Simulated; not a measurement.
Short convergence ladders for HgTe (R3m, 2 atoms in the cell)

```
CELL_PARAMETERS angstrom
      0.00000     3.21385     3.21385
      3.21385     0.00000     3.21385
      3.21385     3.21385     0.00000
ATOMIC_POSITIONS crystal
  Hg 0.00449 0.00449 0.00449
  Te 0.25000 0.25000 0.25000
```

Base method: PBEsol, default PAW files made with PBE (plane waves).

Base settings: basis.ecutwfc = 420 eV; kpoints.mp_grid.grid = 7 7 7; hamiltonian.xc = pbesol; hamiltonian.pseudopotentials = {kind: paw} (the program's default PAW files); scf.occupations.method = fermi_dirac; scf.occupations.width = 0.01 eV.

**The width of Gaussian smearing**

In this ladder: kpoints.mp_grid.grid = 12 12 12; scf.occupations.method = gaussian.

Narrow widths need finer meshes than wide ones, so the last steps can hold mesh noise.

Only quantities that move along the ladder and can be compared are tabulated; pressure and forces are left out, as mesh noise rules them at narrow widths.

```csv
scf.occupations.width,free energy less the last step's (meV/atom),energy extrapolated to zero width less the last step's (meV/atom)
1 eV,-24.09,18.78
0.5 eV,-1.97,1.54
0.3 eV,-0.36,0.17
0.2 eV,-0.12,0.00
0.1 eV,-0.03,-0.01
0.05 eV,0.00,0.00
```

Widest scf.occupations.width that holds the energy extrapolated to zero width within 2 meV/atom of the last step, with all finer ones: 0.5 eV; the step before is off by 19 meV/atom.

Widest scf.occupations.width that holds the free energy within 0.5 meV/atom of the last step, with all finer ones: 0.3 eV; the step before is off by 2.0 meV/atom.

**The width of cold smearing**

In this ladder: kpoints.mp_grid.grid = 12 12 12; scf.occupations.method = cold.

Narrow widths need finer meshes than wide ones, so the last steps can hold mesh noise.

Only quantities that move along the ladder and can be compared are tabulated; pressure and forces are left out, as mesh noise rules them at narrow widths.

```csv
scf.occupations.width,free energy less the last step's (meV/atom)
0.5 eV,7.21
0.3 eV,1.39
0.2 eV,16.96
0.1 eV,0.10
0.05 eV,0.01
0.02 eV,0.00
0.01 eV,0.00
```

The row at 0.2 eV breaks the trend of its neighbours and should not be read as the plain effect of the width. Cold smearing's occupations are not monotonic in energy, so more than one Fermi level can give the right electron count, and a run can settle on the wrong one. Check such a point against neighbouring widths or Gaussian smearing.

On the base run: the starting cell has typed, rounded lattice constants, without a prior relaxation at this level. Its lattice was rescaled by up to half a per cent. One atom was moved a little off its site on purpose. The program's pressure includes its estimate of the finite-basis (Pulay) stress. The run gives no clean gap (levels at the Fermi energy touch, overlap or are partly filled at this smearing), which alone does not show that the compound is a metal.

Left out of this page: 2 runs of the series outside the window shown, repeating another row's setting, or not comparable; 1 run of the series unsound by tests on forces, stress, charge or solver warnings.

Keys are those of the program.
